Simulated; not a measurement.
The reference is Si in the diamond structure (space group Fd-3m, No. 227; a = 5.4703 Å). Axes: x, y, z lie along the cube axes.

Level of theory: DFT with PBE, PAW potentials and a 420 eV plane-wave cutoff, no spin-orbit coupling.

For the base:

- Pressure = 0.00 GPa

It is then changed as follows: biaxial strain −0.50 %, plane normal [001], relaxed out of plane (Cartesian); in-plane vectors clamped, the third vector and the atoms free.

### Question
What happens to the energy relative to the base?

### Answer
The energy increases by 0.5 meV/atom.

### Question
Estimate the effect on the pressure.

### Answer
The pressure (mean of the normal stresses, compression positive) goes from zero to 0.57 GPa.

Whether these cells are dynamically stable was not tested.
